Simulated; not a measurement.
A structure of Ir-slab on WS2 (a run towards one local minimum of the spacing) (WS2 trigonal-prismatic (1H); layers strained to one cell) off equilibrium:

```yaml
crystal:
  lattice:
    - [5.47217, 0.00000, 0.00000]
    - [-2.73608, 4.73904, 0.00000]
    - [0.00000, 0.00000, 30.69100]
  atoms:
    - { symbol: S, position: [0.33333, 0.00000, 0.29325] }
    - { symbol: S, position: [0.66667, 0.66667, 0.29325] }
    - { symbol: S, position: [0.00000, 0.33333, 0.29325] }
    - { symbol: W, position: [0.33333, 0.33333, 0.34440] }
    - { symbol: W, position: [0.66667, 0.00000, 0.34440] }
    - { symbol: W, position: [0.00000, 0.66667, 0.34440] }
    - { symbol: S, position: [0.33333, 0.00000, 0.39556] }
    - { symbol: S, position: [0.66667, 0.66667, 0.39556] }
    - { symbol: S, position: [0.00000, 0.33333, 0.39556] }
    - { symbol: Ir, position: [0.33333, 0.16667, 0.49005] }
    - { symbol: Ir, position: [0.33333, 0.66667, 0.49005] }
    - { symbol: Ir, position: [0.83333, 0.16667, 0.49005] }
    - { symbol: Ir, position: [0.83333, 0.66667, 0.49005] }
    - { symbol: Ir, position: [0.50000, 0.50000, 0.56228] }
    - { symbol: Ir, position: [0.50000, 0.00000, 0.56228] }
    - { symbol: Ir, position: [0.00000, 0.50000, 0.56228] }
    - { symbol: Ir, position: [0.00000, 0.00000, 0.56228] }
    - { symbol: Ir, position: [0.66667, 0.33333, 0.63452] }
    - { symbol: Ir, position: [0.66667, 0.83333, 0.63452] }
    - { symbol: Ir, position: [0.16667, 0.33333, 0.63452] }
    - { symbol: Ir, position: [0.16667, 0.83333, 0.63452] }
    - { symbol: Ir, position: [0.33333, 0.16667, 0.70676] }
    - { symbol: Ir, position: [0.33333, 0.66667, 0.70676] }
    - { symbol: Ir, position: [0.83333, 0.16667, 0.70676] }
    - { symbol: Ir, position: [0.83333, 0.66667, 0.70676] }
```

All values below come from PBE+D3(BJ) (plane waves to 420 eV, PAW). Spin–orbit coupling is left out. Its k-point mesh 9×9×1, Fermi–Dirac width 0.05 eV. A dipole correction is on.

Problem. What forces act on the atoms (eV/Å, in the order given)?

Solution. 
| atom | Fx | Fy | Fz |
|---|---|---|---|
| S1 | -0.007 | 0.008 | -0.155 |
| S2 | 0.011 | 0.002 | -0.155 |
| S3 | -0.004 | -0.010 | -0.155 |
| W4 | 0.014 | -0.031 | 0.074 |
| W5 | 0.019 | 0.027 | 0.074 |
| W6 | -0.033 | 0.003 | 0.074 |
| S7 | -0.067 | 0.127 | 0.395 |
| S8 | 0.143 | -0.006 | 0.395 |
| S9 | -0.077 | -0.121 | 0.395 |
| Ir10 | 0.084 | -0.117 | 0.126 |
| Ir11 | 0.000 | 0.000 | 0.465 |
| Ir12 | 0.060 | 0.131 | 0.126 |
| Ir13 | -0.143 | -0.014 | 0.126 |
| Ir14 | -0.056 | -0.113 | 0.061 |
| Ir15 | 0.126 | 0.009 | 0.061 |
| Ir16 | -0.070 | 0.105 | 0.061 |
| Ir17 | 0.000 | 0.000 | 0.103 |
| Ir18 | 0.000 | 0.000 | -0.096 |
| Ir19 | 0.006 | -0.021 | -0.106 |
| Ir20 | -0.021 | 0.006 | -0.106 |
| Ir21 | 0.016 | 0.016 | -0.106 |
| Ir22 | 0.012 | -0.011 | -0.416 |
| Ir23 | 0.000 | 0.000 | -0.411 |
| Ir24 | 0.003 | 0.016 | -0.416 |
| Ir25 | -0.016 | -0.005 | -0.416 |
